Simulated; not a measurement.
# Response to strain in MoTe2

Start from MoTe2 in the 2H-MoS2 type structure (space group P6_3/mmc, No. 194; a = 3.497 Å, c = 13.697 Å; layered, stacked along the Cartesian z axis). Axes: x lies along a and z along c of the hexagonal cell.

Strains are applied to the cell and any free atomic positions relax; under stress the whole cell relaxes.

Method: plane-wave PAW DFT at the PBE-D3(BJ) level (unnamed code 420 eV), no spin-orbit coupling, earlier PAW set.

Candidates:
(a) uniaxial strain ε_yy = +3.80 %
(b) uniaxial stress, 3 GPa compression along z
(c) uniaxial strain ε_xx = −4.95 %

Before the change:

| Item | Value |
|---|---|
| Band gap | 0.60 eV |

### Question
Order them by band gap, highest first.

### Answer
(a) uniaxial strain ε_yy = +3.80 % (0.55 eV), (b) uniaxial stress, 3 GPa compression along z (0.22 eV), (c) uniaxial strain ε_xx = −4.95 % (zero)

With Te present, leaving out spin-orbit coupling can change the band edges. Stability under load was not tested beyond the relaxation. All final runs are without spin polarisation. Gaps under 0.05 eV, about the width of the smearing, are given as zero. The program warned that a D3 coordination switch lies within reach, so dispersion energies are less smooth here. A zero or small gap of MoTe2 under uniaxial stress, 3 GPa compression along z and MoTe2 under uniaxial strain ε_xx = −4.95 % can be the functional's error rather than a property of the material.
